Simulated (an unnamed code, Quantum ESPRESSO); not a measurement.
One structure in several programs: MnCrB₂ (P1, 4 atoms in the cell)

Self-consistent single point, at a second geometry (atoms moved at random). First geometry:

```xyz
4
Lattice="2.9312 0.0000 0.0000 0.0000 1.4843 3.8741 0.0000 -1.4843 3.8741" Properties=species:S:1:pos:R:3 pbc="T T T"
Mn     0.0000     0.0000     1.1201
Cr     1.4656     0.0000     6.6408
B      1.4656     0.0000     4.3874
B      0.0000     0.0000     3.3483
```
Moments meant for the start (each program seeds them in its own way; μB, in the order of the atoms Mn Cr B B): 4.0 3.0 0.0 0.0.

Second geometry:
```
MnCrB2
1.0
    2.93119     0.00000     0.00000
    0.00000     1.48429     3.87414
    0.00000    -1.48429     3.87414
Mn Cr B
1 1 2
Direct
  0.00281   0.15111   0.13383
  0.49589   0.85443   0.85379
  0.49680   0.56053   0.57517
  0.00450   0.43393   0.43722
```
Moments meant for the start (each program seeds them in its own way; μB, in the order of the atoms Mn Cr B B): 4.0 3.0 0.0 0.0.

Shared settings, as the unnamed code writes them: kpoints.mp_grid.grid = 7 7 7; scf.occupations.method = gaussian; scf.occupations.width = 0.1 eV. Potentials and cutoffs stand in the table.

| code | model | ΔF from the first geometry (meV/atom) | pressure (GPa) | largest force (eV/Å) | size of the net moment (μB/atom) | cutoff |
|---|---|---|---|---|---|---|
| unnamed code | PBEsol, PAW files made with PBE | 3.8 | -10.56 | 0.508 | 0.49 | default |
| Quantum ESPRESSO | PBEsol, SSSP 1.1.2 efficiency (PBE) pseudopotentials | 3.8 | -10.76 | 0.507 | 0.50 | 50 Ry |

Size of the force on each atom (eV/Å): Sizes of forces hide their directions.

```tsv
code	Mn1	Cr2	B3	B4
unnamed code	0.508	0.436	0.479	0.480
Quantum ESPRESSO	0.507	0.442	0.478	0.474
```

On the unnamed code's run: the moments on Mn (1.59 μB) and Cr (0.26 μB) end parallel, as they were started; an antiparallel start was not tried, so this need not be the lowest magnetic order.

The spread over the programs that give each value: ΔF from the first geometry within 0.0 meV/atom; pressure within 0.20 GPa; largest force within 0.001 eV/Å; size of the net moment within 0.01 μB/atom.

The unnamed code's pressure is given at a fixed set of plane waves, as the other plane-wave codes print theirs; with its correction for the finite basis it is -10.31 GPa (the shift of 0.25 GPa shows how far the cutoff is from converged).

The starting cell comes from a database of computed structures (which also holds hypothetical and non-ambient phases and stackings), without a prior relaxation at this level. For this run, on top of that: atoms moved at random.

Keys are those of the unnamed code.
